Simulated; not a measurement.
Levels about the gap of amorphous Se64 (64 atoms in a cell of 1891 Å³, 4.44 g/cm³; zone centre alone, so wide bands show as single levels with stretches between that a denser mesh fills), at the geometry that PBE-D3(BJ) relaxed, where it gives 0.0 GPa on a denser mesh. The participation number counts the atoms over which a state spreads; weights are charges in smoothed Voronoi cells. The levels come from a single point, so bond lengths are those of that geometry. Method of the levels: PBE-D3(BJ), scalar-relativistic without spin-orbit coupling, PAW (unnamed code default set, large-core Se). Sampling: the zone centre alone; Fermi-Dirac width 0.05 eV; no spin polarisation. At PBE the levels at both edges of the gap are localised (band-tail or defect states), and the nearest spread-out levels lie 1.0 eV apart at the zone centre. The highest filled and the lowest empty level lie only 0.14 eV apart, which is not far above the smearing width of 0.05 eV, and this spacing holds for this cell at the zone centre alone.

Preparation: random packing, a CHGNet melt and quench, and a DFT relaxation. The hot cell started wider than the set density and was brought back towards it in steps. It is the lowest in DFT energy of 4 quenches. It is a model cell: composition and starting density were chosen by hand, and all elements were melted together. The geometry includes D3(BJ) dispersion. Its density started from a set value of 4.43 and ended at 4.44 g/cm³. The simulated quench (nominally 18 K/ps over its main leg) is rapid and tends to freeze in more defects than a deposited or slowly cooled glass has. One small periodic cell is one sample of the glass; other quenches scatter about these values. Volume and shape were free in the relaxation.

```json
[
 {"E - E(highest filled), eV": "-0.49", "filling": "filled", "participation number": "36.9", "largest on": "Se, 2 neighbours", "weight Se": "1.00"},
 {"E - E(highest filled), eV": "-0.43", "filling": "filled", "participation number": "33.5", "largest on": "Se, 2 neighbours", "weight Se": "1.00"},
 {"E - E(highest filled), eV": "-0.42", "filling": "filled", "participation number": "31.6", "largest on": "Se, 2 neighbours", "weight Se": "1.00"},
 {"E - E(highest filled), eV": "-0.38", "filling": "filled", "participation number": "16.9", "largest on": "Se, 2 neighbours", "weight Se": "1.00"},
 {"E - E(highest filled), eV": "-0.29", "filling": "filled", "participation number": "35.6", "largest on": "Se, 2 neighbours", "weight Se": "1.00"},
 {"E - E(highest filled), eV": "-0.24", "filling": "filled", "participation number": "19.6", "largest on": "Se, 2 neighbours", "weight Se": "1.00"},
 {"E - E(highest filled), eV": "0.00", "filling": "filled", "participation number": "10.4", "largest on": "Se, 2 neighbours", "weight Se": "1.00"},
 {"E - E(highest filled), eV": "0.14", "filling": "empty", "participation number": "12.0", "largest on": "Se, 2 neighbours", "weight Se": "1.00"},
 {"E - E(highest filled), eV": "0.81", "filling": "empty", "participation number": "34.3", "largest on": "Se, 2 neighbours", "weight Se": "1.00"},
 {"E - E(highest filled), eV": "0.90", "filling": "empty", "participation number": "22.4", "largest on": "Se, 2 neighbours", "weight Se": "1.00"},
 {"E - E(highest filled), eV": "0.96", "filling": "empty", "participation number": "30.0", "largest on": "Se, 2 neighbours", "weight Se": "1.00"},
 {"E - E(highest filled), eV": "1.02", "filling": "empty", "participation number": "39.1", "largest on": "Se, 2 neighbours", "weight Se": "1.00"},
 {"E - E(highest filled), eV": "1.11", "filling": "empty", "participation number": "30.5", "largest on": "Se, 2 neighbours", "weight Se": "1.00"},
 {"E - E(highest filled), eV": "1.17", "filling": "empty", "participation number": "34.1", "largest on": "Se, 2 neighbours", "weight Se": "1.00"}
]
```

Most localised among these is the filled level at +0.00 eV, on a Se atom, which has 2 neighbours (Se 2.32 Å, Se 2.45 Å).
